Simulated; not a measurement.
Take BeTe in the zinc blende structure (space group F-43m, No. 216) as the base.

```
BeTe
1.0
    0.00000     2.83176     2.83176
    2.83176     0.00000     2.83176
    2.83176     2.83176     0.00000
Be Te
1 1
Direct
  0.00000   0.00000   0.00000
  0.25000   0.25000   0.25000
```

Cartesian axes are those of the cell as printed.

Level of theory: PBE, no SOC.

For the base:

| Property | Result |
|---|---|
| Valence-band top at Γ | 0.00, 0.00, 0.00 eV |
| Band gap | 2.03 eV |

Modification: tensor shear ε_xy = +2.00 % (engineering shear γ = 0.0400), atoms relaxed at fixed cell.

Task: Estimate the effect on the valence-band top at Γ and band gap.

Result: The valence-band top at Γ (three highest levels, from the VBM) changes from 0.00, 0.00, 0.00 eV to 0.00, -0.17, -0.30 eV; the band gap falls by 0.25 eV (2.03 eV → 1.78 eV).

With Te present, leaving out spin-orbit coupling can change the band edges. The cells carry an imposed strain or load. No phonon test of stability was made.
